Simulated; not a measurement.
Surface: alpha-Al2O3(0001), fully hydroxylated, (sqrt3 x sqrt3)R30 cell, 3 oxygen layers, lowest OH layer fixed; cell 8.3 x 8.3 Å at 120°; about 4 Å thick over its heavy atoms, 18 atoms held. Computed with PBE-D3(BJ) (plane waves to 420 eV, PAW). Sampling: 1x1x1 k points. The slab states were run without spin polarisation. Slab thickness, cell and mesh are as stated and are not converged limits. All energies are electronic energies at 0 K, without vibrations. Relaxed states are local minima reached from one prepared geometry each.

End state of this step: H2O attacks the fragment of SiH4 (once exchanged) and H2 forms. Atoms near the product:

| atom | x (Å) | y (Å) | z (Å) |
|---|---|---|---|
| O(1) | -1.661 | 2.801 | 6.190 |
| O(2) | -4.101 | -1.308 | 6.177 |
| O(5) | -1.565 | 0.047 | 6.170 |
| O(7) | -4.010 | 1.287 | 6.175 |
| Al(9) | -2.430 | 1.395 | 5.287 |
| H(50) | -3.128 | -1.307 | 6.239 |
| H(52) | -5.905 | 0.200 | 7.030 |
| H(53) | -1.432 | 0.256 | 7.104 |
| H(55) | -4.539 | 2.105 | 6.166 |
| Si(a0) | -3.909 | 4.113 | 7.918 |
| H(a2) | -4.733 | 2.940 | 8.337 |
| H(a3) | -3.169 | 0.513 | 8.497 |
| H(a4) | -4.490 | 5.347 | 8.527 |
| O(b0) | -2.355 | 3.957 | 8.476 |
| H(b1) | -2.776 | 0.424 | 9.135 |
| H(b2) | -1.922 | 3.313 | 7.849 |

Question: What energy does it take to move H2 into the gas, one a cell, with the surface relaxed behind it, and what are its closest contacts before it leaves?

Answer: 0.12 eV. Its closest contact to the surface is H(a3) to H(53) at 2.24 Å.
